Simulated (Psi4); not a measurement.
Psi4 1.11, HF/def2-svp, scf_type pk: C=C([SiH3])OCC, 16 atoms. The geometry is a generated start, not checked to be a minimum at this level.

```yaml
task: energy
method: scf
basis: def2-svp
memory: 7 GB
e_convergence: 1e-08
d_convergence: 1e-07
guess: auto, which took SAD (default)
diis_max_vecs: 10 (default)
scf_initial_accelerator: adiis (default)
basis_functions: 138
```

```xyz
16

C     -1.3580     1.2636    -0.5758
C     -1.0173     0.0829    -0.0242
Si    -2.3397    -1.1250     0.5645
O      0.2747    -0.3696     0.1702
C      1.3574     0.4657    -0.2393
C      2.6541    -0.2548     0.0813
H     -0.6278     1.9836    -0.9259
H     -2.3973     1.5589    -0.6998
H     -2.1982    -1.3737     2.0231
H     -3.6888    -0.5496     0.3129
H     -2.2303    -2.4098    -0.1749
H      1.3281     1.4160     0.3057
H      1.3044     0.6505    -1.3182
H      3.5180     0.3467    -0.2148
H      2.6987    -1.2178    -0.4381
H      2.7219    -0.4676     1.1534
```

The reference run uses exact four-centre integrals (scf_type = pk). Each setting ran once; only counts and results are compared.

Settings tried, all else as in the reference:
- scf_type = cd, cholesky_tolerance = 1e-06
- scf_type = dfdirj+cosx, cosx_radial_points_final = 25, cosx_spherical_points_final = 50
- scf_type = cd, cholesky_tolerance = 0.01
- scf_type = cd, cholesky_tolerance = 0.001
- scf_type = cd, cholesky_tolerance = 0.0001 (default)
- scf_type = mem_df
- scf_type = dfdirj+cosx, cosx_radial_points_final = 50, cosx_spherical_points_final = 194
- scf_type = dfdirj+cosx, cosx_radial_points_final = 75, cosx_spherical_points_final = 302
- scf_type = cd, cholesky_tolerance = 1e-05
- scf_type = dfdirj+cosx
- scf_type = dfdirj+snlink
- scf_type = dfdirj+link

Q: Which of these stay within 0.10 meV/atom in energy of the reference run?

A: Within it: scf_type = dfdirj+cosx, cosx_radial_points_final = 75, cosx_spherical_points_final = 302; scf_type = cd, cholesky_tolerance = 1e-06; scf_type = cd, cholesky_tolerance = 1e-05; scf_type = dfdirj+cosx, cosx_radial_points_final = 50, cosx_spherical_points_final = 194; scf_type = dfdirj+cosx. Outside: scf_type = mem_df; scf_type = dfdirj+link; scf_type = dfdirj+snlink; scf_type = cd, cholesky_tolerance = 0.0001 (default); scf_type = cd, cholesky_tolerance = 0.001; scf_type = dfdirj+cosx, cosx_radial_points_final = 25, cosx_spherical_points_final = 50; scf_type = cd, cholesky_tolerance = 0.01.

```
setting                                                                                   energy against the reference
----------------------------------------------------------------------------------------  ----------------------------
scf_type = dfdirj+cosx, cosx_radial_points_final = 75, cosx_spherical_points_final = 302          under 0.001 meV/atom
scf_type = cd, cholesky_tolerance = 1e-06                                                              +0.011 meV/atom
scf_type = cd, cholesky_tolerance = 1e-05                                                              −0.038 meV/atom
scf_type = dfdirj+cosx, cosx_radial_points_final = 50, cosx_spherical_points_final = 194               −0.068 meV/atom
scf_type = dfdirj+cosx                                                                                 +0.071 meV/atom
scf_type = mem_df                                                                                       +0.25 meV/atom
scf_type = dfdirj+link                                                                                  −0.29 meV/atom
scf_type = dfdirj+snlink                                                                                −0.30 meV/atom
scf_type = cd, cholesky_tolerance = 0.0001 (default)                                                    −0.32 meV/atom
scf_type = cd, cholesky_tolerance = 0.001                                                                +2.3 meV/atom
scf_type = dfdirj+cosx, cosx_radial_points_final = 25, cosx_spherical_points_final = 50                   +22 meV/atom
scf_type = cd, cholesky_tolerance = 0.01                                                                  +92 meV/atom
```

Total energies are compared; such shifts often cancel in part in energy differences. The DFDIRJ builders fit J, which adds its shift to that of exchange. With dfdirj+link, whose exchange uses four-centre integrals, the fit of J shows as about −0.29 meV/atom, so the much smaller COSX shifts come from cancellation and don't mean that COSX exchange is more exact. Psi4 runs the final COSX grid once, on the density of the start grid. Also tried and not ranked: scf_type = direct (same energy as a listed run). The tolerance is a choice made for this comparison.
